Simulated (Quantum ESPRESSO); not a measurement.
Output of a Quantum ESPRESSO run (abridged):

```
     Message from routine setup:
     using ibrav=0 with symmetry is DISCOURAGED, use correct ibrav instead
     G-vector sticks info
     --------------------
     sticks:   dense  smooth     PW     G-vecs:    dense   smooth      PW
     Sum        2405    1919    567                48871    34933    5585

     bravais-lattice index     =            0
     lattice parameter (alat)  =      13.0237  a.u.
     unit-cell volume          =    1021.1660 (a.u.)^3
     number of atoms/cell      =            4
     number of atomic types    =            2
     number of electrons       =        38.00
     number of Kohn-Sham states=           23
     kinetic-energy cutoff     =      40.0000  Ry
     charge density cutoff     =     200.0000  Ry
     scf convergence threshold =      1.0E-11
     mixing beta               =       0.7000
     number of iterations used =            8  plain     mixing
     Exchange-correlation= SLA  PZ   NOGX NOGC
                           (   1   1   0   0   0   0   0)

     crystal axes: (cart. coord. in units of alat)
               a(1) = (  -0.367857   0.367857   0.854027 )
               a(2) = (   0.367857  -0.367857   0.854027 )
               a(3) = (   0.367857   0.367857  -0.854027 )

     reciprocal axes: (cart. coord. in units 2 pi/alat)
               b(1) = (  0.000000  1.359224  0.585461 )
               b(2) = (  1.359224  0.000000  0.585461 )
               b(3) = (  1.359224  1.359224  0.000000 )

     ./hg_lda_v1.uspp.F.UPF
     Pseudo is Ultrasoft + core correction, Zval = 12.0
     Using radial grid of  985 points,  6 beta functions with:
     Q(r) pseudized with  8 coefficients,  rinner =    2.000   2.000   2.000
                                                       2.000   2.000

     ./i_lda_v1.uspp.F.UPF
     Pseudo is Ultrasoft + core correction, Zval =  7.0
     Using radial grid of  893 points,  6 beta functions with:
     Q(r) pseudized with  8 coefficients,  rinner =    1.500   1.500   1.500
                                                       1.500   1.500

     atomic species   valence    mass     pseudopotential
     Hg               12.00   200.59200     Hg( 1.00)
     I                 7.00   126.90450     I ( 1.00)

     16 Sym. Ops., with inversion, found

   Cartesian axes

     site n.     atom                  positions (alat units)
         1        Hg     tau(   1) = (   0.0000000   0.0000000   1.5175040  )
         2        Hg     tau(   2) = (   0.0000000   0.0000000   0.1905506  )
         3        I      tau(   3) = (   0.0000000   0.0000000   1.1177850  )
         4        I      tau(   4) = (   0.0000000   0.0000000   0.5902695  )

     number of k points=    18  Fermi-Dirac smearing, width (Ry)=  0.0015
                       cart. coord. in units 2pi/alat
        k(    1) = (   0.0000000   0.0000000   0.0000000), wk =   0.0160000
        k(    2) = (   0.2718448   0.2718448   0.0000000), wk =   0.0640000
        k(    3) = (   0.5436896   0.5436896   0.0000000), wk =   0.0640000
   [... 15 lines left out ...]

     Dense  grid:    48871 G-vectors     FFT dimensions: (  60,  60,  60)

     Smooth grid:    34933 G-vectors     FFT dimensions: (  54,  54,  54)

     Initial potential from superposition of free atoms

     starting charge      37.9997, renormalised to      38.0000

     Self-consistent Calculation

     iteration #  1     ecut=    40.00 Ry     beta= 0.70
     Davidson diagonalization with overlap
     ethr =  1.00E-02,  avg # of iterations =  3.1

     Threshold (ethr) on eigenvalues was too large:
     Diagonalizing with lowered threshold

     Davidson diagonalization with overlap
     ethr =  2.74E-04,  avg # of iterations =  3.4

     total energy              =    -344.41542510 Ry
     estimated scf accuracy    <       0.10736226 Ry

     iteration #  2     ecut=    40.00 Ry     beta= 0.70
     Davidson diagonalization with overlap
     ethr =  2.83E-04,  avg # of iterations =  3.1

     total energy              =    -344.44151862 Ry
     estimated scf accuracy    <       0.10432557 Ry

     iteration #  3     ecut=    40.00 Ry     beta= 0.70
     Davidson diagonalization with overlap
     ethr =  2.75E-04,  avg # of iterations =  2.4

     total energy              =    -344.46394945 Ry
     estimated scf accuracy    <       0.00052138 Ry

   [... 6 blocks of this kind left out ...]

     iteration # 10     ecut=    40.00 Ry     beta= 0.70
     Davidson diagonalization with overlap
     ethr =  1.60E-13,  avg # of iterations =  8.1

     total energy              =    -344.46425201 Ry
     estimated scf accuracy    <          1.2E-11 Ry

     iteration # 11     ecut=    40.00 Ry     beta= 0.70
     Davidson diagonalization with overlap
     ethr =  1.00E-13,  avg # of iterations =  2.0

     End of self-consistent calculation

          k = 0.0000 0.0000 0.0000 (  4359 PWs)   bands (ev):

    -8.4092  -7.6838  -3.4006  -2.4114  -2.4114  -1.8028  -1.7927  -1.6366
    -1.6025  -1.5666  -1.5666  -1.2735   0.4014   0.8437   0.9707   2.3231
     2.3231   2.8683   2.8683   6.6176   8.2997   8.2997   9.9304

          k = 0.2718 0.2718 0.0000 (  4372 PWs)   bands (ev):

    -8.3067  -7.7341  -3.3952  -2.4486  -2.4150  -1.8337  -1.7738  -1.6613
    -1.6393  -1.5645  -1.4936  -1.3319  -0.0540   0.6552   1.2277   2.0783
     2.7156   3.1658   3.1992   6.6553   7.2212   7.8589   9.5681

   [... 16 blocks of this kind left out ...]

     the Fermi energy is     4.4262 ev

!    total energy              =    -344.46425201 Ry
     estimated scf accuracy    <          1.3E-13 Ry
     smearing contrib. (-TS)   =       0.00000000 Ry
     internal energy E=F+TS    =    -344.46425201 Ry

     The total energy is F=E-TS. E is the sum of the following terms:
     one-electron contribution =     -72.71428809 Ry
     hartree contribution      =      61.71096685 Ry
     xc contribution           =    -171.95578915 Ry
     ewald contribution        =    -161.50514162 Ry

     convergence has been achieved in  11 iterations

     Forces acting on atoms (cartesian axes, Ry/au):

     atom    1 type  1   force =     0.00000000    0.00000000   -0.00146398
     atom    2 type  1   force =     0.00000000    0.00000000    0.00146398
     atom    3 type  2   force =     0.00000000    0.00000000    0.00602306
     atom    4 type  2   force =     0.00000000   -0.00000000   -0.00602306

     Total force =     0.008766     Total SCF correction =     0.000001

          total   stress  (Ry/bohr**3)                   (kbar)     P=      -27.45
  -0.00014449   0.00000000   0.00000000          -21.26        0.00        0.00
  -0.00000000  -0.00014449  -0.00000000           -0.00      -21.26       -0.00
   0.00000000  -0.00000000  -0.00027087            0.00       -0.00      -39.85

   JOB DONE.
```

Reconstruct the input of this run.

Other spellings and defaults could give the same log, and not every line can be read from it. The input that was run (DFT, LDA (PZ), plane waves, GBRV 1.5 ultrasoft (LDA) pseudopotentials):

```fortran
&control
 calculation = 'scf'
 prefix = 'pwscf'
 outdir = './tmp'
 pseudo_dir = './'
 tprnfor = .true.
 tstress = .true.
/
&system
 ibrav = 0
 nat = 4
 ntyp = 2
 ecutwfc = 40
 ecutrho = 200
 occupations = 'smearing'
 smearing = 'fd'
 degauss = 0.00147
/
&electrons
 conv_thr = 1.0e-11
/
ATOMIC_SPECIES
Hg   200.5920  hg_lda_v1.uspp.F.UPF
I    126.9045  i_lda_v1.uspp.F.UPF
CELL_PARAMETERS bohr
  -4.79087147     4.79087147    11.12262561
   4.79087147    -4.79087147    11.12262561
   4.79087147     4.79087147   -11.12262561
ATOMIC_POSITIONS crystal
Hg    0.88844000    0.88844000    0.00000000
Hg    0.11156000    0.11156000    0.00000000
I     0.65442000    0.65442000    0.00000000
I     0.34558000    0.34558000    0.00000000
K_POINTS automatic
5 5 5  0 0 0
```

The starting cell comes from a database of computed structures (which also holds hypothetical and non-ambient phases and stackings), without a prior relaxation at this level.
